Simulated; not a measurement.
Consider a 48-atom cell of (Ti,Sn)O2 built in the polar orthorhombic (Pca2_1) structure (hypothetical for this alloy) and pre-relaxed with CHGNet, which already took it away from that type, site fractions Ti 0.500, Sn 0.500, short-range order 0.00 in the first shell of the mixed sites (0 is random, a negative value favours unlike neighbours), space group P1 at the end. The pre-relaxed cell, from which the PBE relaxation starts:

```
CELL_PARAMETERS angstrom
      5.71985    -0.00187    -0.00414
     -0.00242     9.43036    -0.00340
     -0.00736    -0.00370    10.22611
ATOMIC_POSITIONS crystal
  Sn 0.59394 0.37633 0.14764
  Ti 0.57601 0.37826 0.64498
  Sn 0.57778 0.87531 0.14635
  Ti 0.56894 0.87351 0.64697
  Ti 0.92447 0.37263 0.40555
  Ti 0.91599 0.37004 0.89082
  Sn 0.91667 0.87477 0.40113
  Sn 0.92270 0.87315 0.89468
  Sn 0.41522 0.12754 0.40238
  Ti 0.43029 0.12876 0.88514
  Ti 0.42331 0.62528 0.39468
  Sn 0.41303 0.62008 0.89959
  Sn 0.08846 0.12956 0.14201
  Ti 0.07129 0.12502 0.65268
  Ti 0.07629 0.61599 0.15434
  Sn 0.08093 0.62296 0.64563
  O  0.87265 0.49036 0.06076
  O  0.86080 0.48103 0.55884
  O  0.85556 0.99176 0.05989
  O  0.86861 0.99563 0.57082
  O  0.62481 0.49463 0.32135
  O  0.64037 0.48271 0.80556
  O  0.64776 0.99106 0.31240
  O  0.62689 0.99170 0.80907
  O  0.15211 0.00736 0.30937
  O  0.13959 0.02092 0.80729
  O  0.12066 0.50932 0.31571
  O  0.12718 0.50693 0.81620
  O  0.36126 0.01735 0.04822
  O  0.36832 0.00510 0.56960
  O  0.35460 0.51129 0.07043
  O  0.37162 0.50822 0.56435
  O  0.35874 0.24227 0.23258
  O  0.38214 0.23777 0.72687
  O  0.36183 0.73064 0.24036
  O  0.35919 0.74692 0.73237
  O  0.12792 0.24744 0.96984
  O  0.12657 0.23977 0.48596
  O  0.14407 0.73679 0.99373
  O  0.14652 0.73500 0.47954
  O  0.63244 0.25962 0.97186
  O  0.64066 0.26746 0.48728
  O  0.64453 0.75859 0.98167
  O  0.62770 0.76049 0.48622
  O  0.86093 0.26465 0.24136
  O  0.88032 0.26112 0.73165
  O  0.87024 0.75443 0.22883
  O  0.84811 0.76247 0.72743
```

All values below come from PBE (plane waves to 420 eV, PAW). Scalar-relativistic, without spin–orbit coupling; the runs are not spin-polarised. Its k-point mesh 4×2×2, Fermi–Dirac width 0.01 eV.

Predict the alloy's volume, bond lengths and gap.

volume per atom: 11.42 Å³
O–Sn bonds: 2.086 Å on average, from 2.020 to 2.233 (48)
O–Ti bonds: 2.008 Å on average, from 1.855 to 2.247 (48)
check of the structure type: not passed: over a tenth of the atoms count other neighbours than the ideal type within 1.2 times their shortest bond (scaled by covalent radii), so no mixing enthalpy is given
PBE gap over the mesh and listed points off it: 2.56 eV
